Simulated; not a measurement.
Take BeSe in the zinc blende structure (space group F-43m, No. 216) as the base.

```
BeSe
1.0
    0.00000     2.56446     2.56446
    2.56446     0.00000     2.56446
    2.56446     2.56446     0.00000
Se Be
1 1
Direct
  0.75000   0.75000   0.75000
  0.00000   0.00000   0.00000
```

Levels (PAW): PBEsol (420 eV, spin-orbit coupling left out); r2SCAN (500 eV, scalar-relativistic without spin-orbit coupling); HSE06 (420 eV, without spin-orbit coupling).

One geometry, relaxed with PBEsol, under each level:

Notes on the quantities. hole mass: degenerate bands, along [100].

```csv
level,band gap,lowest conduction level above the VBM at special points,electron mass,hole mass,pressure
PBEsol,2.47 eV,X 2.47 eV; K 3.63 eV; U 3.63 eV; Γ 4.28 eV,"0.84 mₑ along k, 0.26 mₑ across (at X)","0.23, 0.46, 0.46 mₑ (at Γ)",0.00 GPa
r2SCAN,(withheld),(withheld),"0.84 mₑ along k, 0.26 mₑ across (at X)",(withheld),(withheld)
HSE06,3.45 eV,X 3.45 eV; K 4.65 eV; U 4.65 eV; Γ 5.53 eV,–,–,–
```

Give the withheld r2SCAN results.


- r2SCAN, band gap: 3.08 eV
- r2SCAN, lowest conduction level above the VBM at special points: X 3.08 eV; K 4.24 eV; U 4.24 eV; Γ 5.19 eV
- r2SCAN, hole mass: 0.25, 0.47, 0.47 mₑ (at Γ)
- r2SCAN, pressure: 1.60 GPa

Single points use the geometry relaxed with PBEsol. Their cutoffs differ, which shifts pressures a little. The hybrid gap comes from the SCF mesh plus the semilocal run's edge points and a few special points and is an upper bound. Masses are band curvatures over ±0.01 Å⁻¹ around the edge. Along k means along the line from Γ to the band edge. No phonon test of stability was made.
